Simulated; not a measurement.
Results of dielectric-dependent PBE hybrid (PAW) for stishovite (SiO2).

Settings: plane-wave cutoff 460 eV, 6×6×8 k mesh (along the axes of the cell as run), Fermi–Dirac smearing 0.01 eV, exact-exchange fraction 0.291 as found, scalar-relativistic PAW data made under PBE.

The cell has the measured lattice parameters. Conventional cell: a = 4.1790 Å, b = 4.1790 Å, c = 2.6649 Å, α = 90.00°, β = 90.00°, γ = 90.00°.

```yaml
crystal:
  lattice:
    - [4.17900, 0.00000, 0.00000]
    - [0.00000, 4.17900, 0.00000]
    - [0.00000, 0.00000, 2.66490]
  atoms:
    - { symbol: Si, position: [0.00000, 0.00000, 0.00000] }
    - { symbol: Si, position: [0.50000, 0.50000, 0.50000] }
    - { symbol: O, position: [0.30566, 0.30566, 0.00000] }
    - { symbol: O, position: [0.80566, 0.19434, 0.50000] }
    - { symbol: O, position: [0.19434, 0.80566, 0.50000] }
    - { symbol: O, position: [0.69434, 0.69434, 0.00000] }
```

Problem. List the 20 lowest band energies at Γ above −25 eV (eV, relative to the valence band maximum), grouping those that round alike.

Solution. At Γ: -24.50, -20.67 (×2), -20.36, -11.53, -6.75 (×2), -6.74, -5.53, -5.16, -3.06 (×2), -2.37, -0.82 (×2), 0.00, 8.98, 10.01, 11.90 (×2).

Note: the run warned that its exchange threshold was loose for the stress; cell and atoms aren't relaxed at this level (largest force component 0.10 eV/Å, pressure -2.5 GPa).

The program is a quantum-chemistry and plane-wave code.
